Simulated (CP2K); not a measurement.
Input and output of a relaxation of the atoms for CsBr (CsCl type, P4mm only through the displaced start, 2 atoms in the cell) (CP2K).

Method of the run: CP2K with PBE, GPW, DZVP-MOLOPT-PBE-GTH basis, GTH-PBE potentials (POTENTIAL_UZH).

The change in words: one atom moved by 0.15 angstrom; EXTRAPOLATION: default → USE_GUESS; MAX_FORCE: default → 6E-4; RMS_FORCE: default → 4E-4. Reference geometry:
```xyz
2
Lattice="4.2686 0.0000 0.0000 0.0000 4.2686 0.0000 0.0000 0.0000 4.2686" Properties=species:S:1:pos:R:3 pbc="T T T"
Cs     0.0000     0.0000     0.0000
Br     2.1343     2.1343     2.1343
```

Reference input (self-consistent single point, DFT PBE, GPW, DZVP-MOLOPT-PBE-GTH basis, GTH-PBE potentials (POTENTIAL_UZH)): CUTOFF = 500 Ry; REL_CUTOFF = 60 Ry; SMEAR/METHOD = FERMI_DIRAC; ELECTRONIC_TEMPERATURE = 232.09 K; KPOINTS/SCHEME = MONKHORST-PACK 4 4 4; GAMMA_CENTERED = T; XC_FUNCTIONAL = PBE; Cs/BASIS_SET = DZVP-MOLOPT-PBE-GTH-q9; Cs/POTENTIAL = GTH-PBE-q9; Br/BASIS_SET = DZVP-MOLOPT-PBE-GTH-q7; Br/POTENTIAL = GTH-PBE-q7; METHOD = GPW. This run's input differs from it in these lines:

```diff
@@ -2,3 +2,3 @@
   PROJECT csbr
-  RUN_TYPE ENERGY_FORCE
+  RUN_TYPE GEO_OPT
   PRINT_LEVEL MEDIUM
@@ -14,2 +14,3 @@
       EPS_DEFAULT 1E-10
+      EXTRAPOLATION USE_GUESS
     &END QS
@@ -70,3 +71,3 @@
       SCALED
-      Cs       0.00000000     0.00000000     0.00000000
+      Cs       0.00000000     0.00000000     0.03514100
       Br       0.50000000     0.50000000     0.50000000
@@ -89,2 +90,18 @@
 &END FORCE_EVAL
+&MOTION
+  &GEO_OPT
+    OPTIMIZER BFGS
+    MAX_ITER 60
+    MAX_FORCE 6E-4
+    RMS_FORCE 4E-4
+  &END GEO_OPT
+  &PRINT
+    &CELL ON
+    &END CELL
+    &RESTART OFF
+    &END RESTART
+    &RESTART_HISTORY OFF
+    &END RESTART_HISTORY
+  &END PRINT
+&END MOTION
```

Output (repeated stretches shortened):

```
 SCF WAVEFUNCTION OPTIMIZATION

  Step     Update method      Time    Convergence         Total energy    Change
     1 NoMix/Diag. 0.20E+00      -     1.64127477       -33.7229909134 -3.37E+01
     2 Broy./Diag. 0.20E+00      -     0.00564311       -33.3620525149  3.61E-01
     3 Broy./Diag. 0.20E+00      -     0.04873491       -33.5427015166 -1.81E-01
     4 Broy./Diag. 0.20E+00      -     0.00812437       -33.7172249650 -1.75E-01
     5 Broy./Diag. 0.20E+00      -     0.01851997       -33.7061559059  1.11E-02
     6 Broy./Diag. 0.20E+00      -     0.00295526       -33.6941903947  1.20E-02
   [... 14 lines left out ...]
    21 Broy./Diag. 0.20E+00      -     0.00000013       -33.6653842474 -5.13E-08
    22 Broy./Diag. 0.20E+00      -     0.00000013       -33.6653835218  7.26E-07
    23 Broy./Diag. 0.20E+00      -     0.00000017       -33.6653833083  2.13E-07
    24 Broy./Diag. 0.20E+00      -     0.00000004       -33.6653833857 -7.73E-08
  *** SCF run converged in    24 steps ***

  Overlap energy of the core charge distribution:               0.00000000000000
  Self energy of the core charge distribution:                -69.97887109563506
  Core Hamiltonian energy:                                     14.52542788924257
  Hartree energy:                                              27.66731175837726
  Exchange-correlation energy:                                 -5.87925193764096
  Electronic entropic energy:                                  -0.00000000000000
  Fermi energy:                                                 0.13800378191718

  Total energy:                                               -33.66538338565618
  Total energy (extrapolated to T->0):                        -33.66538338565618

                     Mulliken Population Analysis

   [... lines left out ...]
  Fermi energy:                                                 0.13781831795201
  Total energy:                                               -33.66559008966862
  Fermi energy:                                                 0.13756700699796
  Total energy:                                               -33.66586897293970
  Fermi energy:                                                 0.13756699201340
  Total energy:                                               -33.66586889473903
 ***                    GEOMETRY OPTIMIZATION COMPLETED                      ***
  Fermi energy:                                                 0.13756699201340
  Total energy:                                               -33.66586889473903
   [... lines left out ...]
                     Mulliken Population Analysis

 #  Atom  Element  Kind  Atomic population                           Net charge
       1     Cs       1          8.342372                              0.657628
       2     Br       2          7.657628                             -0.657628
 # Total charge                             16.000000                 -0.000000

 ENERGY| Total FORCE_EVAL ( QS ) energy [hartree]            -33.665868894739027
```

The run converged, with the atoms back in the relative positions of the cubic CsCl structure. The cell was held fixed.

Summary of the result:
| Item | Value |
|---|---|
| Free energy E − TS | -916.0950 eV |
| Top of the valence band (on the code's own zero) | 1.93 eV |
| Gap on the k-point mesh | 4.59 eV |
| Pressure | 1.77 GPa |
| Relaxation steps | 5 |

The starting cell has typed, rounded lattice constants, without a prior relaxation at this level. Its lattice was rescaled by up to half a per cent. For this run, on top of that: one atom moved by 0.15 angstrom. Values carry the incompleteness of an atom-centred basis.

Cost on one core of a shared machine: roughly 60 s.
